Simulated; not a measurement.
A structure of AlN-ML on WS2 (WS2 trigonal-prismatic (1H); AlN-ML a predicted or substrate-bound sheet, here free; layers strained to one cell) off equilibrium:

```yaml
crystal:
  lattice:
    - [3.15936, 0.00000, 0.00000]
    - [-1.57968, 2.73608, 0.00000]
    - [0.00000, 0.00000, 24.49000]
  atoms:
    - { symbol: S, position: [0.66667, 0.33333, 0.36750] }
    - { symbol: W, position: [0.33333, 0.66667, 0.43160] }
    - { symbol: S, position: [0.66667, 0.33333, 0.49571] }
    - { symbol: Al, position: [0.66667, 0.33333, 0.63250] }
    - { symbol: N, position: [0.00000, 0.00000, 0.63250] }
```

These are PBE+D3(BJ) (plane waves to 420 eV, PAW) values and carry that method's errors. Spin–orbit coupling is left out. Its k-point mesh 12×12×1, Fermi–Dirac width 0.01 eV. A dipole correction is on.

### Question
What forces act on the atoms (eV/Å, in the order given)?

### Answer
```tsv
atom	Fx	Fy	Fz
S1	0.000	0.000	-0.122
W2	0.000	0.000	0.082
S3	0.000	0.000	0.194
Al4	0.000	0.000	-0.202
N5	0.000	0.000	0.049
```
